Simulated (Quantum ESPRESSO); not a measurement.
Quantum ESPRESSO is run on MgO (Fm-3m, 2 atoms in the cell), and the run fails. The aim is a self-consistent single point with DFT, PBE, plane waves, PseudoDojo standard norm-conserving (PBE) pseudopotentials.

Cell that was meant: a = 2.9873 Å, b = 2.9873 Å, c = 2.9873 Å, α = 60.00°, β = 60.00°, γ = 60.00°.

Part of the input:

```fortran
    ecutwfc = 85
    occupations = 'fixed'
    nbnd = 12
    input_dft = 'XC-000I-000I-101L-130L-000I-000I'
/
&ELECTRONS
    conv_thr = 1e-8
```

The program printed (abridged):

```
 %%%%%%%%%%%%%%%%%%%%%%%%%%%%%%%%%%%%%%%%%%%%%%%%%%%%%%%%%%%%%%%%%%%%%%%%%%%%%%
     Error in routine matching_shortIDs (1):
     libxc needed for this functional, but it is not linked
 %%%%%%%%%%%%%%%%%%%%%%%%%%%%%%%%%%%%%%%%%%%%%%%%%%%%%%%%%%%%%%%%%%%%%%%%%%%%%%

     stopping ...
```

Task: Read the log: what does the program object to, and what is the fix?

Result: The fault is an `input_dft` that calls for a library missing from this build. The string asks for Libxc's versions of PBE exchange (101L) and correlation (130L), and this build has no Libxc. PBE is also built into Quantum ESPRESSO, so to fix it, use the built-in PBE, or a build with Libxc. The program stopped before any SCF iteration.

The sound input it was made from differs as follows (other fixes are possible):
```diff
-    input_dft = 'XC-000I-000I-101L-130L-000I-000I'
```

With that input, the run converged in 9 iterations: free energy E − TS -2069.4610 eV; top of the valence band (on the code's own zero) 7.94 eV; gap on the k-point mesh 4.68 eV; pressure 3.06 GPa (DFT, PBE, plane waves, PseudoDojo standard norm-conserving (PBE) pseudopotentials).

On the sound input: the starting cell comes from a database of computed structures (which also holds hypothetical and non-ambient phases and stackings), without a prior relaxation at this level. Its lattice was rescaled by a random factor within 2.5 % of one. With a pressure of about 3 GPa the cell is away from its equilibrium volume at this level.
